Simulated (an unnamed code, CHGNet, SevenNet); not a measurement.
# Volume per atom of L1₀ (CuAu-type) FePd at several levels of theory

No measured value is used here.

```json
[
 {"level (code)": "CHGNet 0.3.0 (CHGNet)", "value (Å³/atom)": "13.86"},
 {"level (code)": "SevenNet-0 (SevenNet)", "value (Å³/atom)": "___"},
 {"level (code)": "SevenNet-l3i5 (SevenNet)", "value (Å³/atom)": "13.90"},
 {"level (code)": "LDA (unnamed code)", "value (Å³/atom)": "12.75"},
 {"level (code)": "PBE (unnamed code)", "value (Å³/atom)": "13.86"},
 {"level (code)": "PBEsol (unnamed code)", "value (Å³/atom)": "___"},
 {"level (code)": "r²SCAN (unnamed code)", "value (Å³/atom)": "13.70"}
]
```

**Question.** What belongs in the gaps?

**Answer.** 
- SevenNet-0 (SevenNet), value (Å³/atom): 13.79
- PBEsol (unnamed code), value (Å³/atom): 13.19

Spin-polarised runs: LDA (parallel moments), PBE (parallel moments), PBEsol (parallel moments), r²SCAN (parallel moments). Cutoffs differ between the levels. The unnamed code's density-functional and Hartree–Fock values are scalar-relativistic unless marked +SOC, with PAW data made under PBE.

Machine-learned potentials (CHGNet 0.3.0, SevenNet-0, SevenNet-l3i5) are trained on DFT data, which may include these solids.
